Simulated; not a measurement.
Defect migration in wurtzite AlN: N vacancy, charge state -1. The step: one N atom jumps into the vacancy from a nearby N site; the atom moves 3.18 Å along (-0.70, -0.35, 0.51) of the unit cell; the moving atom starts with neighbours Al at 1.86, 2 Al at 1.89, Al at 1.92 Å and ends with 3 Al at 1.91, Al at 2.01 Å. A PBE band (plane-wave PAW, the Γ point alone, 192 host sites, 137 SCF runs with any check of the saddle's order, static, without spin polarisation, no finite-size correction) gives a forward barrier of 2.50 eV. The saddle point's order was not checked. The charge state is imposed; whether it is stable for some Fermi level was not computed. Forms of the defect that were not tried, a spin triplet among them, may lie lower. The single points are without spin polarisation too.

Single points at the band's start and saddle point can refine it. Rough cost of one point, in units of the band's mean SCF on the same machine:

```tsv
Level	Cost of one point
PBE, a 2×2×2 k-point mesh shifted by half a step along c	about 10
r2SCAN at 500 eV, the Γ point alone	about 3
```

Task: Which of these move the barrier by more than 0.1 eV, and how far does each move it?

Result: PBE, a 2×2×2 k-point mesh shifted by half a step along c: +0.14 eV; r2SCAN at 500 eV, the Γ point alone: +0.24 eV. Each functional is compared with PBE at the same k-points.

The program is a quantum-chemistry and plane-wave code.
